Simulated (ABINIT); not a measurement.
Input and output of a self-consistent single point for a (001) slab of BN (cut from a parent of space group no. 194; 4 atoms in the cell) (ABINIT).

Level of theory: PBE, norm-conserving pseudopotentials (PseudoDojo nc-sr-05 PBE standard) (plane waves; ABINIT 10.0.3).

```
BN
1.0
    2.49148     0.00000     0.00000
   -1.24574     2.15768     0.00000
    0.00000     0.00000    17.31340
B N
2 2
Direct
  0.66667   0.33333   0.40431
  0.33333   0.66667   0.59569
  0.33333   0.66667   0.40431
  0.66667   0.33333   0.59569
```

Reference input (self-consistent single point, DFT, PBE, plane waves, norm-conserving pseudopotentials (PseudoDojo nc-sr-05 PBE standard)): pseudos = [B.upf, N.upf]; ecut = 84 Ry; occopt = 3; tsmear = 0.01 eV; ngkpt = 5 5 1; nshiftk = 1; shiftk = 0 0 0; potentials = PseudoDojo nc-sr-05 PBE standard; nband = 13; kptopt = 1; nstep = 50; tolvrs = 1e-08. This run's input differs from it in these lines:

```diff
@@ -22,3 +22,3 @@
 kptopt 1
-ngkpt 5 5 1
+ngkpt 15 15 1
 nshiftk 1
```

The program printed (abridged):

```
--- !BeginCycle
solver: {iscf: 7, nstep: 50, nline: 4, wfoptalg: 0, }
tolerances: {tolvrs: 1.00E-08, }
...

     iter   Etot(hartree)      deltaE(h)  residm     vres2
 ETOT  1  -26.625533596908    -2.663E+01 8.289E-02 2.397E+03
 ETOT  2  -26.732035360696    -1.065E-01 7.904E-03 8.632E+02
 ETOT  3  -26.809594756822    -7.756E-02 3.592E-03 8.691E+02
 ETOT  4  -26.812380333650    -2.786E-03 5.241E-03 6.502E+02
 ETOT  5  -26.814418166759    -2.038E-03 4.876E-03 4.412E+02
   [... 41 lines left out ...]
 ETOT 47  -26.815272464307    -1.958E-10 5.236E-08 1.149E-01
 ETOT 48  -26.815272464054     2.538E-10 1.244E-07 9.697E-02
 ETOT 49  -26.815272463745     3.081E-10 3.810E-08 7.591E-02
 ETOT 50  -26.815272464087    -3.420E-10 8.346E-08 9.043E-02

 Cartesian components of stress tensor (hartree/bohr^3)
  sigma(1 1)= -1.12574069E-04  sigma(3 2)=  0.00000000E+00
  sigma(2 2)= -1.12574069E-04  sigma(3 1)=  0.00000000E+00
  sigma(3 3)= -1.96207455E-05  sigma(2 1)= -1.58173563E-15
 scprqt:  WARNING -
  nstep=   50 was not enough SCF cycles to converge;
  potential residual=  9.043E-02 exceeds tolvrs=  1.000E-08

 ----iterations are completed or convergence reached----

 reduced coordinates (array xred) for    4 atoms
       0.666666666667      0.333333333333      0.404311000000
       0.333333333333      0.666666666667      0.595689000000
   [... lines left out ...]
 Fermi (or HOMO) energy (hartree) =  -0.02195   Average Vxc (hartree)=  -0.16110
 Fermi (or HOMO) energy (eV) =  -0.59742   Average Vxc (eV)=  -4.38366
   [... lines left out ...]
 prteigrs : prtvol=0 or 1, do not print more k-points.

--- !EnergyTerms
kinetic             :  1.88037861102807E+01
hartree             :  1.04866775234661E+02
xc                  : -8.69011767365158E+00
Ewald energy        :  8.21337296096724E+01
psp_core            :  4.38060758085288E-01
local_psp           : -2.22213234982139E+02
non_local_psp       : -2.15427152099648E+00
internal            : -2.68152724640874E+01
'-kT*entropy'       :  2.50878584706554E-16
total_energy        : -2.68152724640874E+01
total_energy_eV     : -7.29680672330769E+02
band_energy         : -5.66909557937501E+00
...

-Cartesian components of stress tensor (GPa)         [Pressure=  2.4004E+00 GPa]
- sigma(1 1)= -3.31204289E+00  sigma(3 2)=  0.00000000E+00
- sigma(2 2)= -3.31204289E+00  sigma(3 1)=  0.00000000E+00
- sigma(3 3)= -5.77262166E-01  sigma(2 1)= -4.65362610E-11

 Calculation completed.
```

The run ended unconverged after 50 iterations. 

The starting cell has typed, rounded lattice constants, without a prior relaxation at this level. The slab is cut from that crystal, and its faces are unrelaxed. Its lattice was rescaled by up to half a per cent.

Cost on one core of a shared machine: roughly 8 min.
